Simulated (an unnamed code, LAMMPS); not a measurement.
# Σ101 (10 1 0) [001] symmetric tilt, annealed from start 1, in Si (diamond structure)

Cell 54.97 × 16.41 × 26.19 Å, Si1140, 1140 atoms. Prepared with modified Tersoff potential of Kumagai et al. (Si.tersoff.mod) run with LAMMPS: 40 ps at 1250 K, cooling over 40 ps and minimisation with the cell free along the normal, at the potential's lattice parameter; then scaled to the PBE one. 

Method: PBE, support functions at accuracy medium on the grid of 420 eV (PAW; the unnamed code).

Basis: localised support functions (accuracy medium) on a full density matrix. k-points: zone centre alone; occupations: Fermi-Dirac, 0.020 eV; spin polarisation not allowed. No spin-orbit coupling.

The relaxation was stopped after a set number of steps, with force components up to 0.480 eV/Å left.

The energy over the perfect crystal(s), per atom is 93 meV/atom and the boundary energy (mean of two; the reference samples k-space alike but not identically) is 0.94 J/m². The electronic character of the cell is no gap resolved at this smearing. The coordination (neighbours within 2.814 Å) is 1.0 % 3-fold, 97.4 % 4-fold, 1.7 % 5-fold. The Si-Si bonds, mean ± spread is 2.383 ± 0.052 Å and the bond angles, mean ± spread is 109.3° ± 7.8°. The pressure is -0.67 GPa and the cost of the final run is very roughly 120 core-minutes, 15 SCF iterations, 23 GiB.
